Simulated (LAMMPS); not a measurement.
Melts of HgSe (zinc blende) cooled to 300 K at several rates.

Computed with classical MD, pair style sw, file CdTeZnSeHgS0.sw, run in LAMMPS.

```
cooling rate (K/s)  energy above the crystal  state                  density  coordination number of Hg by Se       rough cost
------------------  ------------------------  -----  -----------------------  -------------------------------  ---------------
1e+12                          0.149 eV/atom  glass  8.42 g/cm³ (one sample)         4.22 (counted to 3.54 Å)  50 core-minutes
3e+12                          0.159 eV/atom  glass  8.53 g/cm³ (one sample)         4.34 (counted to 3.58 Å)  13 core-minutes
1e+13                          0.166 eV/atom  glass  8.49 g/cm³ (one sample)         4.28 (counted to 3.54 Å)   4 core-minutes
1e+14                          0.187 eV/atom  glass  8.51 g/cm³ (one sample)         4.33 (counted to 3.58 Å)   3 core-minutes
```

Costs are rough and include melting and analysis.

Caution: the real compound melts congruently only under the pressure of its own vapour and loses its more volatile element when open.
